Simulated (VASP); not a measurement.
**SiC: stress against strain**

SiC (zinc blende, F-43m, 10.499 Å³/atom and stress up to 0.14 GPa in the relaxed cell, cube axes along x, y and z) under an equal strain ε along x and y, with z held. PBE in VASP (plane waves, PAW), 600 eV, 12×12×12 Γ-centred mesh, Gaussian smearing 0.05 eV; ions are relaxed, or left where forces stay under 0.02 eV/Å, within the symmetry of each cell. Stress is positive for a compressed cell.

Here s stands for strain and y for stress xx.

```csv
strain (%),stress xx (GPa)
-1.50,7.99
-1.00,5.17
-0.50,2.46
0.00,-0.14
0.50,-2.64
1.00,-5.03
1.50,-7.34
3.00,?
```

Fit y of the 7 rows that show it with a straight line. Means: s 0, y 0.067. About the means, the sum of products is -35.745 and the sum of squares of s is 7.0000; the slope is their ratio. Least squares gives y = 0.067 - 5.1064·s. Residuals (row less fit): 0.263, -0.003, -0.160, -0.207, -0.154, 0.009, 0.253; standard error 0.212 (degrees of freedom: 5). The slope gives the elastic constants C11 + C12 = 511 ± 8 GPa (± standard error of the fit, which holds the terms cut off).

Problem. Estimate the missing y (s = 3.00); what did the run itself give?

Solution. y = 0.067 - 5.1064 × 3.0 = -15.252 GPa. The calculation gives -13.69 GPa, 1.562 GPa above the prediction (7.2 % of the range of y in the table). The row lies outside the fitted rows, so this is an extrapolation. From the scatter of the fitted rows alone, a prediction at this place has a standard error of 0.331 GPa, so the miss is 4.7 times that.

A polynomial of degree 2 through the 12 other runs of the series gives -13.62 there, so most of the miss is curvature that the fit leaves out. Rows are the converged runs of the series near zero and its far end, less any whose ions stayed unrelaxed beside relaxed ones; series whose fitted rows scatter by over a few per cent of the range, as at a crossing or softening among them, aren't shown in this form. Most that stay on the fit to the last digits aren't either.
